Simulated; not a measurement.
GaN: strain along the normal

GaN (zinc blende, F-43m, 11.055 Å³/atom at rest) under an equal strain ε in the (111) plane with the normal axis free, as in a coherent film. LDA in a plane-wave DFT program (PAW, default set), 420 eV, 13×13×13 Γ-centred mesh, Fermi-Dirac smearing 0.05 eV; ions are relaxed within the symmetry of each cell.

Here s stands for strain and y for normal strain.

| strain (%) | normal strain (%) |
|---|---|
| -1.25 | 0.58 |
| -0.83 | 0.39 |
| -0.42 | 0.19 |
| 0.00 | 0.00 |
| 0.42 | -0.19 |
| 0.83 | -0.37 |
| 1.25 | -0.56 |
| 2.50 | ? |

**Question.** Fit y against s with a straight line, and predict the withheld value at s = 2.50.

**Answer.** Means: s 0, y 0.006. About the means, the sum of products is -2.2154 and the sum of squares of s is 4.8556; the slope is their ratio. Least squares gives y = 0.006 - 0.4563·s. Residuals (row less fit): 0.004, 0.005, -0.008, -0.006, -0.004, 0.003, 0.004; standard error 0.006 (degrees of freedom: 5). The slope, -0.46, is the elastic response of the normal axis. At the withheld row, y = 0.006 - 0.4563 × 2.50 = -1.135%. The calculation gives -1.09%, 0.045% above the prediction (2.7 % of the range of y, the withheld value included). The row lies outside the fitted rows, so this is an extrapolation. From the scatter of the fitted rows alone, a prediction at this place has a standard error of 0.009%, so the miss is 5.0 times that.

One order more, fitted to all 13 runs of the series, follows each within 0.01, so the miss is the next term of a smooth law. GaN is here a metastable form; wurtzite is the usual one. Rows are the converged runs of the series near zero and its far end; series whose fitted rows scatter by over a few per cent of the range, as at a crossing or softening among them, aren't shown in this form. Most that stay on the fit to the last digits aren't either.
